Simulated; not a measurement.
Start from PbTiO₃ in the cubic perovskite structure (space group Pm-3m, No. 221; a = 3.936 Å). Axes: x, y, z lie along the cube axes.

Computed with r2SCAN/PAW, without spin-orbit coupling, earlier PAW set.

Strains are applied to the cell and any free atomic positions relax; under biaxial strain the out-of-plane vector relaxes too.

One change was made to it. Results:

The smallest direct gap drops by 0.07 eV, from 1.93 eV to 1.86 eV; the pressure (mean of the normal stresses, compression positive) goes from zero to 2.41 GPa; the energy rises by 1.8 meV/atom.

### Question
Which of these changes matches the shifts?
(A) isotropic strain +1.20 %
(B) biaxial strain +1.24 %, plane normal [001], relaxed out of plane
(C) uniaxial strain ε_zz = −1.19 %
(D) uniaxial strain ε_yy = −0.35 %

### Answer
C, uniaxial strain ε_zz = −1.19 %. For comparison, the energy relative to the base in the other runs: biaxial strain +1.24 %, plane normal [001], relaxed out of plane gives +3.9 meV/atom; uniaxial strain ε_yy = −0.35 % gives +0.2 meV/atom; isotropic strain +1.20 % gives +9.1 meV/atom.

Spin-orbit coupling, missing from the scalar runs, can matter with Pb. Whether these cells are dynamically stable was not tested. The final runs are not spin-polarised. Many cubic perovskites are stable only at high temperature; tilts and polar distortions were not tested. This is not the structure that PbTiO3 has at room temperature and ambient pressure.
